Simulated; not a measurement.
Consider a (11-20) superlattice of 1 layers of GaP and 7 of ZnS (both in the wurtzite type), in-plane lattice that of GaP; the cell holds Ga2P2Zn14S14 (GaP and ZnS held in this type, which need not be the stable form).

These are PBE (plane waves to 420 eV, PAW) values and carry that method's errors. Scalar-relativistic, without spin–orbit coupling; PBE gaps are too small against experiment. Its k-point mesh 4×4×2, Fermi–Dirac width 0.01 eV.

Q: Predict its period and gap.

A: 
| Quantity | Value |
|---|---|
| period | 15.32 Å |
| in-plane lattice vector | 6.722 Å |
| strain of bulk ZnS held on this lattice, in plane and along the normal | +0.94 and +1.43 %, then -0.85 % |
| PBE gap of the superlattice over the mesh and listed points off it | 1.81 eV |
